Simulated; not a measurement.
## ZnSiP2: stress against strain

ZnSiP2 (chalcopyrite, I-42d, 18.267 Å³/atom at rest, c along z) under a strain ε along c (axis z), the other axes held. LDA in a plane-wave DFT program (PAW, default set), 420 eV, 9×9×9 Γ-centred mesh, Fermi-Dirac smearing 0.05 eV; ions are relaxed within the symmetry of each cell. Stress is positive for a compressed cell.

Here s stands for strain and y for stress zz.

```csv
strain (%),stress zz (GPa)
-3.00,?
-1.50,2.30
-0.75,1.15
0.00,0.01
0.75,-1.11
1.50,-2.21
```

Fit y of the 5 rows that show it with a straight line. Means: s 0, y 0.028. About the means, the sum of products is -8.4600 and the sum of squares of s is 5.6250; the slope is their ratio. Least squares gives y = 0.028 - 1.5040·s. Residuals (row less fit): 0.016, -0.006, -0.018, -0.010, 0.018; standard error 0.019 (degrees of freedom: 3). The slope gives the elastic constant C33 = 150 ± 0.8 GPa.

Problem. Predict the withheld y at s = -3.00 from the fit, and compare with the calculation.

Solution. y = 0.028 - 1.5040 × (-3.00) = 4.540 GPa. The calculation gives 4.66 GPa, 0.120 GPa above the prediction (1.7 % of the range of y in the table). The row lies outside the fitted rows, so this is an extrapolation. From the scatter of the fitted rows alone, a prediction at this place has a standard error of 0.031 GPa, so the miss is 3.9 times that.

One order more, fitted to all 9 runs of the series, follows each within 0.01, so the miss is the next term of a smooth law. Rows are the converged runs of the series near zero and its far end; series whose fitted rows scatter by over a few per cent of the range, as at a crossing or softening among them, aren't shown in this form. Most that stay on the fit to the last digits aren't either.
